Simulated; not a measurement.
A 85-atom cell of N interstitial started as a split pair with N in beta Si3N4, charge +1, off equilibrium (a step of a relaxation). Computed with PBE, PAW (plane waves to 420 eV). 2×2×2 shifted k-points, no spin polarisation. The relaxation began from the geometry relaxed at the charge before, with small random moves. Other starts of this defect can end lower.

```
85
Lattice="7.664 0.000 0.000 0.000 13.274 0.000 0.000 0.000 8.780" Properties=species:S:1:pos:R:3 pbc="T T T"
Si     0.253     2.252     0.719
Si     1.700     5.672     0.723
Si     1.588     8.244     2.208
Si     2.199    11.739     0.726
Si     2.522     1.133     2.207
Si     3.675     3.917     2.238
Si     4.025     9.350     0.728
Si     5.183    12.098     0.731
Si     5.470     1.418     2.200
Si     5.989     5.221     0.751
Si     6.197     7.840     2.198
Si     7.418    10.591     2.193
N     -0.025     8.865     2.187
N      1.067     2.104     2.203
N      1.351    11.315     2.196
N      1.582     6.512     2.231
N      2.434     0.202     0.729
N      2.416     8.670     0.729
N      2.865     4.423     0.711
N      3.894     2.200     2.184
N      3.798    11.061     0.730
N      4.824     8.879     2.215
N      5.181     4.752     2.223
N      5.164    13.007     2.223
N      6.016     6.964     0.736
N      6.354     1.571     0.742
N      6.609    11.094     0.729
Si     0.253     2.681     3.637
Si     1.437     5.502     3.663
Si     1.585     8.191     5.120
Si     2.200    11.744     3.660
Si     2.476     1.165     5.119
Si     3.658     3.933     5.124
Si     4.014     9.349     3.674
Si     5.185    12.084     3.680
Si     5.474     1.515     5.114
Si     6.072     5.124     3.652
Si     6.265     7.814     5.118
Si     7.427    10.586     5.118
N      0.027     4.428     3.610
N     -0.018     8.864     5.122
N      1.061     2.204     5.115
N      1.337    11.323     5.121
N      1.455     6.441     5.122
N      2.447     0.203     3.666
N      2.414     8.684     3.675
N      2.824     4.405     3.665
N      3.871     2.206     5.118
N      3.791    11.062     3.691
N      4.837     8.816     5.122
N      5.258     4.656     5.126
N      5.252    13.059     5.121
N      6.268     6.869     3.651
N      6.317     1.962     3.641
N      6.604    11.075     3.657
Si     0.266     2.691     6.588
Si     1.427     5.494     6.583
Si     1.592     8.239     8.031
Si     2.202    11.742     6.573
Si     2.521     1.128     8.027
Si     3.660     3.945     8.035
Si     4.016     9.353     6.563
Si     5.184    12.083     6.561
Si     5.450     1.452     8.004
Si     6.090     5.137     6.569
Si     6.217     7.868     8.039
Si     7.418    10.593     8.047
N      0.039     4.445     6.649
N     -0.028     8.867     8.050
N      1.080     2.103     8.032
N      1.354    11.314     8.041
N      1.582     6.512     8.001
N      2.452     0.200     6.563
N      2.414     8.684     6.568
N      2.821     4.405     6.584
N      3.897     2.200     8.055
N      3.795    11.059     6.550
N      4.822     8.875     8.027
N      5.210     4.719     8.003
N      5.170    13.012     8.015
N      6.269     6.862     6.586
N      6.317     1.958     6.594
N      6.604    11.071     6.578
N      0.102     5.028     0.739
N     -0.464     3.842     0.702
```

Problem. Which atoms (counted from 1) feel the largest forces, and how much energy is released by the end of this relaxation?

Solution. 
```json
[
 {"atom": "N85", "Fx": "1.44", "Fy": "2.78", "Fz": "0.16", "size (eV/Å)": "3.14"},
 {"atom": "N84", "Fx": "-1.07", "Fy": "-2.61", "Fz": "0.05", "size (eV/Å)": "2.82"},
 {"atom": "Si10", "Fx": "-1.64", "Fy": "0.42", "Fz": "-0.85", "size (eV/Å)": "1.89"},
 {"atom": "Si2", "Fx": "1.28", "Fy": "0.36", "Fz": "0.14", "size (eV/Å)": "1.33"},
 {"atom": "Si1", "Fx": "-0.38", "Fy": "-0.93", "Fz": "0.16", "size (eV/Å)": "1.02"},
 {"atom": "N19", "Fx": "-0.15", "Fy": "0.26", "Fz": "0.97", "size (eV/Å)": "1.02"}
]
```
Relaxation lowers the energy by 0.45 eV.
